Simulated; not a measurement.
Worked example: self-consistent single point of InGaTe2 (I4/mcm, 8 atoms in the cell) in the unnamed code.

Computed with PBEsol with spin-orbit coupling, PAW files made with PBE (plane waves; the unnamed code).

```yaml
crystal:
  lattice:
    - [-4.32802, 4.32802, 3.44395]
    - [4.32802, -4.32802, 3.44395]
    - [4.32802, 4.32802, -3.44395]
  atoms:
    - { symbol: In, position: [0.75000, 0.75000, 0.00000] }
    - { symbol: In, position: [0.25000, 0.25000, 0.00000] }
    - { symbol: Ga, position: [0.25000, 0.75000, 0.50000] }
    - { symbol: Ga, position: [0.75000, 0.25000, 0.50000] }
    - { symbol: Te, position: [0.17133, 0.67133, 0.84266] }
    - { symbol: Te, position: [0.82867, 0.32867, 0.15734] }
    - { symbol: Te, position: [0.67133, 0.82867, 0.50000] }
    - { symbol: Te, position: [0.32867, 0.17133, 0.50000] }
```

Reference input (self-consistent single point, DFT, PBEsol, plane waves, PAW files made with PBE): basis.ecutwfc = 420 eV; kpoints.mp_grid.grid = 3 3 3; hamiltonian.xc = pbesol; hamiltonian.pseudopotentials = {kind: paw} (an earlier, softer set of the program's PAW files); scf.occupations.method = gaussian; scf.occupations.width = 0.272 eV. This run's input differs from it in these lines:

Unnamed-code input:
```diff
@@ -23,3 +23,6 @@
     paw: { folder: ./paw }
-    kind: paw
+    kind: paw_fr
+magnetization:
+  noncollinear: true
+  spin_orbit: true
 scf:
```

Output (repeated stretches shortened):

```
SCF iter   1: F=—  HF=-46160.339316 eV  |F-HF|=—  |Δ(HF+E_count)|=         —  Δρ=2.25e-2  dr2=1.00e0  dr2_m=0.00e0 (ungated)  ethr=3.10e-3  |M|=0.00e0 ∫|m|=0.00e0 μB  |m|>n=0.0e0 m-floor=0.0e0 τ_xc=0.0e0  β_m=0.30  ⟨swp⟩=8.0  Hψ=2183  notcnv=0
all-band conjugate gradients solve this SCF's bands
preconditioner: auto → Resta (q_TF=auto, 2.388 Å⁻¹)
   [... lines left out ...]
SCF iter   8: F=—  HF=-46160.073730 eV  |F-HF|=—  |Δ(HF+E_count)|=   2.22e-6  Δρ=1.01e-5  dr2=3.26e-7  dr2_m=0.00e0 (ungated)  ethr=8.66e-9  |M|=0.00e0 ∫|m|=0.00e0 μB  |m|>n=0.0e0 m-floor=0.0e0 τ_xc=0.0e0  β_m=0.91  ⟨swp⟩=2.0  Hψ=482  notcnv=0  defer=70
SCF iter   9: F=-46160.073730 eV  HF=-46160.073730 eV  |F-HF|=1.94e-8  |Δ(HF+E_count)|=   1.71e-7  Δρ=2.98e-6  dr2=3.19e-8  dr2_m=0.00e0 (ungated)  ethr=8.62e-11  |M|=0.00e0 ∫|m|=0.00e0 μB  |m|>n=0.0e0 m-floor=0.0e0 τ_xc=0.0e0  ⟨swp⟩=11.8  Hψ=2226  notcnv=0
SCF 1 converged in 9 iterations: F = -46160.073730 eV  dr2 = 3.19e-8
Magnetization: |M| = 0.0000 μB,  M = (+0.0000, +0.0000, +0.0000) μB
Absolute magnetization: 0.0000 μB (∫|m|)
  site 0: m = (+0.0000, +0.0000, +0.0000) μB, |m| = 0.0000 μB  (R = 1.42 Å)
  site 1: m = (+0.0000, +0.0000, +0.0000) μB, |m| = 0.0000 μB  (R = 1.42 Å)
  site 2: m = (+0.0000, +0.0000, +0.0000) μB, |m| = 0.0000 μB  (R = 1.12 Å)
  site 3: m = (+0.0000, +0.0000, +0.0000) μB, |m| = 0.0000 μB  (R = 1.12 Å)
  site 4: m = (+0.0000, +0.0000, +0.0000) μB, |m| = 0.0000 μB  (R = 1.12 Å)
  site 5: m = (+0.0000, +0.0000, +0.0000) μB, |m| = 0.0000 μB  (R = 1.12 Å)
  site 6: m = (+0.0000, +0.0000, +0.0000) μB, |m| = 0.0000 μB  (R = 1.12 Å)
  site 7: m = (+0.0000, +0.0000, +0.0000) μB, |m| = 0.0000 μB  (R = 1.12 Å)
Free energy (F): -46160.073730 eV
   [... lines left out ...]
Fermi energy:    7.410464 eV
   [... lines left out ...]
  atom   8  Te    -0.20986504     0.20986504    -0.00000000
--- Stress (GPa, compression-positive) ---
       -3.147256       0.000000      -0.000000
        0.000000      -3.147256      -0.000000
       -0.000000      -0.000000      -3.352815
  P = ⅓ Tr σ = -3.2158 GPa (-32.158 kbar)
  The stress holds the Pulay correction. Without it, at fixed plane waves, as pw.x and ABINIT print it: P = -3.2512 GPa
```

The run converged in 9 iterations. Against the reference run the pressure moves little (-3.32 to -3.22 GPa) and the largest force goes from 0.331 to 0.297 eV/Å.

The starting cell comes from a database of computed structures (which also holds hypothetical and non-ambient phases and stackings), without a prior relaxation at this level. Its lattice was rescaled by a random factor within 2.5 % of one. With a pressure of about -3 GPa the cell is away from its equilibrium volume at this level. The unnamed code's pressure includes its estimate of the finite-basis (Pulay) stress. A gap is left out here, as mesh or smearing make it unsure.

Cost on one core of a shared machine: roughly 70 s.
